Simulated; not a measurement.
A computed series for KCl: response to strain

Base system: KCl in the rock salt structure (space group Fm-3m, No. 225; a = 6.381 Å). Axes: x, y, z lie along the cube axes.

Strains are applied to the cell and any free atomic positions relax; under biaxial strain the out-of-plane vector relaxes too.

Method: PBE, without spin-orbit coupling.

Notes on the quantities. energy relative to the base: free energy F.

| biaxial strain, plane normal [001], relaxed out of plane (%) | energy relative to the base (meV/atom) |
|---|---|
| -3 | 8.4 |
| -2.5 | 5.7 |
| -2 | ? |
| -1.5 | 2.0 |
| -1 | 0.9 |
| -0.5 | 0.2 |
| 0 | 0.0 |

Task: Fit ΔE = Aε² + Bε³ (ε in %) to the rows shown and predict the withheld row.

Result: Least squares on the printed values gives A = 0.838 and B = -0.031 meV/atom (largest residual 0.0 meV/atom); this predicts 3.6 meV/atom, and the run gives 3.6 meV/atom, in agreement.

Whether these cells are dynamically stable was not tested.
